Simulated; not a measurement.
## Short convergence ladders for NaMgF₃ (Pm-3m, 5 atoms in the cell)

```
NaMgF3
1.0
    3.96269     0.00000     0.00000
    0.00000     3.96269     0.00000
    0.00000     0.00000     3.96269
Na Mg F
1 1 3
Direct
  0.00000   0.00000   0.00000
  0.50000   0.50000   0.50000
  0.50000   0.50000   0.00000
  0.00000   0.50000   0.50000
  0.50000   0.00000   0.50000
```

Base method: LDA (PW92), default PAW files made with PBE (plane waves).

Base settings: basis.ecutwfc = 420 eV; kpoints.mp_grid.grid = 6 6 6; hamiltonian.xc = lda; hamiltonian.pseudopotentials = {kind: paw} (the program's default PAW files); scf.occupations.method = fermi_dirac; scf.occupations.width = 0.01 eV.

Core times come from one kind of shared machine, to one figure; runs under 30 s give none.

**Zone-centre phonons against the cutoff**

In this ladder: scf.occupations.method = fixed; scf.occupations.width = default; phonons.method = dfpt; phonons.dielectric = true; phonons.rigid_motions = translations.

The mesh stays at the base's, so the ladder's end is converged at best in this setting alone.

Frequencies are those of the unrelaxed cell, without the LO-TO term of polar crystals. Negative values stand for imaginary frequencies: at the converged cutoffs this stretched cubic cell is unstable against an optical displacement, which the runs at 210 and 295 eV miss.

Only quantities that move along the ladder and can be compared are tabulated.

ε∞ and Born charges come from denser meshes that the program picks itself.

| basis.ecutwfc | highest zone-centre frequency (cm⁻¹) | lowest optical frequency (cm⁻¹) | largest Born charge (mean of the diagonal) (e) | core time / last (rough) |
|---|---|---|---|---|
| 210 eV | 563.0 | 177.7 | 1.925 | – |
| 250 eV | 421.1 | -99.2 | 1.940 | 0.3 |
| 295 eV | 451.5 | 86.1 | 1.937 | 0.3 |
| 355 eV | 469.1 | -94.0 | 1.934 | 0.5 |
| 420 eV | 467.7 | -96.1 | 1.933 | 0.6 |
| 630 eV | 467.1 | -96.0 | 1.934 | 1 |

Coarsest basis.ecutwfc that holds the largest Born charge (mean of the diagonal) within 0.005 e of the last step, with all finer ones: 295 eV, at about 0.3 of the last step's time; the step before is off by 0.006 e.

Coarsest basis.ecutwfc that holds the highest zone-centre frequency within 5 cm⁻¹ of the last step, with all finer ones: 355 eV; the step before is off by 16 cm⁻¹.

Coarsest basis.ecutwfc that holds the lowest optical frequency within 1 cm⁻¹ of the last step, with all finer ones: 420 eV; the step before is off by 2.0 cm⁻¹.

**The force threshold of a relaxation**

On NaMgF3 (P4mm, 5 atoms in the cell): one atom moved by 0.15 angstrom.

In this ladder: relax = atoms.

The mesh stays at the base's, so the ladder's end is converged at best in this setting alone.

Only quantities that move along the ladder and can be compared are tabulated.

```tsv
relax.f_tol	largest force left (eV/Å)	relaxation steps
0.2 eV/Å	0.0146	7
0.1 eV/Å	0.0138	7
0.05 eV/Å	0.0131	7
0.02 eV/Å	0.0058	7
0.005 eV/Å	0.0049	7
0.001 eV/Å	0.0001	9
```

Every run ends below its threshold, the loosest ones far below. From 0.2 to 0.005 eV/Å all take seven steps, so loosening the threshold in this range saves none; only 0.001 eV/Å takes more.

**The dielectric constant against shifted meshes**

In this ladder: scf.occupations.method = fixed; scf.occupations.width = default; kpoints.mp_grid.shift = 0.5 0.5 0.5; dielectric = true; dielectric.field_mesh = kpoints.

Only quantities that move along the ladder and can be compared are tabulated.

```tsv
kpoints.mp_grid.grid	mean ε∞
2 2 2	1.947
3 3 3	1.963
4 4 4	1.965
7 7 7	1.965
10 10 10	1.965
15 15 15	1.965
```

Coarsest kpoints.mp_grid.grid that holds the mean ε∞ within 0.01 of the last step, with all finer ones: 3 3 3; the step before is off by 0.018.

On the base run: the starting cell comes from a database of computed structures (which also holds hypothetical and non-ambient phases and stackings), without a prior relaxation at this level. Its lattice was rescaled by up to half a per cent. In the base run, with a pressure of about -7 GPa the cell is away from its equilibrium volume at this level.

Keys are those of the program.
